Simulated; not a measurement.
The starting structures come from a database of crystals and need not be the phases stable at ambient conditions.

By PBEsol, the system below comes out a metal.

Crystal: MnNi$_{3}$ (Pm-3m, Cu3Au type, not sure to be the ambient phase, 4 atoms a cell, 11.1 Å³ an atom, -6 GPa at this level); planes in its conventional cell. The ferromagnetic order is imposed.

Computed with PBEsol (plane waves, PAW).

Ballistic conductance counts the channels of both spins, as a mean over 0.1 eV about the Fermi level; spin-orbit coupling is left out.

| plane | area (Å²) | G/A (10¹⁵ S/m²) |
|---|---|---|
| (110) | 17.8 | 0.98 |
| (001) | 12.6 | [?] |

Q: Fill in the missing entries.

A: 
- (001), G/A (10¹⁵ S/m²): 0.96
